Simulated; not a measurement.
```yaml
crystal:
  lattice:
    - [3.21633, 0.00000, 0.00000]
    - [0.00000, 4.54853, 0.00000]
    - [0.00000, 0.00000, 15.96144]
  atoms:
    - { symbol: Si, position: [0.00000, 0.98562, 0.00000] }
    - { symbol: C, position: [0.50000, 0.20373, 0.00000] }
    - { symbol: Ga, position: [0.50000, 0.48915, 0.09555] }
    - { symbol: N, position: [0.00000, 0.75584, 0.09303] }
    - { symbol: Ga, position: [0.00000, 0.00466, 0.19695] }
    - { symbol: N, position: [0.50000, 0.25492, 0.19939] }
    - { symbol: Ga, position: [0.50000, 0.50495, 0.29894] }
    - { symbol: N, position: [0.00000, 0.75508, 0.29778] }
    - { symbol: Ga, position: [0.00000, 0.00535, 0.39902] }
    - { symbol: N, position: [0.50000, 0.25512, 0.39953] }
    - { symbol: Ga, position: [0.50000, 0.50518, 0.50000] }
    - { symbol: N, position: [0.00000, 0.75533, 0.50000] }
    - { symbol: Ga, position: [0.00000, 0.00535, 0.60098] }
    - { symbol: N, position: [0.50000, 0.25512, 0.60047] }
    - { symbol: Ga, position: [0.50000, 0.50495, 0.70106] }
    - { symbol: N, position: [0.00000, 0.75508, 0.70222] }
    - { symbol: Ga, position: [0.00000, 0.00466, 0.80305] }
    - { symbol: N, position: [0.50000, 0.25492, 0.80061] }
    - { symbol: Ga, position: [0.50000, 0.48915, 0.90445] }
    - { symbol: N, position: [0.00000, 0.75584, 0.90697] }
```

These are PBE (plane waves to 420 eV, PAW) values and carry that method's errors. No spin–orbit coupling; PBE gaps are too small against experiment. Its k-point mesh 7×5×2, Fermi–Dirac width 0.01 eV.

**Question.** This cell holds two materials in layers. Name them, and give its gap.

**Answer.** A (110) superlattice of 1 layers of SiC and 9 of GaN (both in the zinc blende type), in-plane lattice that of GaN; the cell holds Si1C1Ga9N9 (GaN held in this type, which need not be the stable form).
- strain of bulk SiC held on this lattice, in plane and along the normal: +3.85 %, then -0.88 %
- PBE gap of the superlattice over the mesh and listed points off it: 1.70 eV
